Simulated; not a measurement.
Starting structure for a constructed model of the (0001) surface of wurtzite CdS, Cd-terminated, 2x2 Al adatom at T4 (bottom of the slab: 2 H on 4 bottom sites).

```
CELL_PARAMETERS angstrom
      8.39264     0.00000     0.00000
     -4.19632     7.26824     0.00000
      0.00000     0.00000    30.50000
ATOMIC_POSITIONS crystal
  S  0.33333 0.16667 0.31666
  S  0.83333 0.16667 0.31666
  S  0.33333 0.66667 0.31666
  S  0.83333 0.66667 0.31666
  Cd 0.16667 0.33333 0.34432
  Cd 0.66667 0.33333 0.34432
  Cd 0.16667 0.83333 0.34432
  Cd 0.66667 0.83333 0.34432
  S  0.16667 0.33333 0.42862
  S  0.66667 0.33333 0.42862
  S  0.16667 0.83333 0.42862
  S  0.66667 0.83333 0.42862
  Cd 0.33333 0.16667 0.45627
  Cd 0.83333 0.16667 0.45627
  Cd 0.33333 0.66667 0.45627
  Cd 0.83333 0.66667 0.45627
  S  0.33333 0.16667 0.54057
  S  0.83333 0.16667 0.54057
  S  0.33333 0.66667 0.54057
  S  0.83333 0.66667 0.54057
  Cd 0.16667 0.33333 0.56822
  Cd 0.66667 0.33333 0.56822
  Cd 0.16667 0.83333 0.56822
  Cd 0.66667 0.83333 0.56822
  S  0.16667 0.33333 0.65252
  S  0.66667 0.33333 0.65252
  S  0.16667 0.83333 0.65252
  S  0.66667 0.83333 0.65252
  Cd 0.33333 0.16667 0.68017
  Cd 0.83333 0.16667 0.68017
  Cd 0.33333 0.66667 0.68017
  Cd 0.83333 0.66667 0.68017
  H  0.33333 0.16667 0.27011
  H  0.83333 0.66667 0.27011
  Al 0.16667 0.33333 0.72989
```

All values below come from PBE (plane waves to 420 eV, PAW).

Set-up: 35 atoms, 14.0 Å thick at the start with caps and adatoms; mesh 3x3x1; 0.025 eV smearing; dipole correction on; 8 atoms held, the rest relaxed; start symmetry kept, larger cells not searched; spin-polarised, no spin-orbit, no U. Held atoms (counted from 1): 9, 10, 11, 12, 13, 14, 15, 16.

Problem. Which atoms move most when this structure relaxes, how far, and what energy is gained?

Solution. the energy falls by 1.53 eV. The run ends with a moment of 0.9 μB a cell, a value that depends on the mesh. In PBE it is, or lies within 0.01 eV a 1x1 cell of, the lowest of the 2 structures of its composition computed so far; subsurface sites and larger cells were not tried. Moves over a fifth of the largest (Å, atoms counted from 1):

```
atom     Δx     Δy     Δz
----  -----  -----  -----
Cd32   0.01   0.00  -0.55
Cd30  -0.02  -0.13   0.48
Cd31   0.10   0.08   0.48
H33    0.04  -0.03   0.31
H34    0.04  -0.03   0.30
Cd5   -0.22   0.12  -0.01
Cd8   -0.21   0.12  -0.01
S25   -0.06   0.04  -0.23
S1    -0.02   0.01   0.24
S4    -0.02   0.01   0.23
Cd6    0.20  -0.11   0.02
Cd7    0.20  -0.12   0.02
S2     0.03  -0.02  -0.21
S3     0.03  -0.02  -0.21
Cd29  -0.12   0.07  -0.14
Al35  -0.16   0.09  -0.08
Cd21   0.01  -0.01  -0.17
S26    0.03  -0.08   0.11
S27    0.08   0.02   0.11
```

Path of the relaxation:

```csv
step,E − E_final (eV)
1,1.532
3,0.156
4,0.110
6,0.090
8,0.020
10,0.001
11,0.000
13,0.000
```
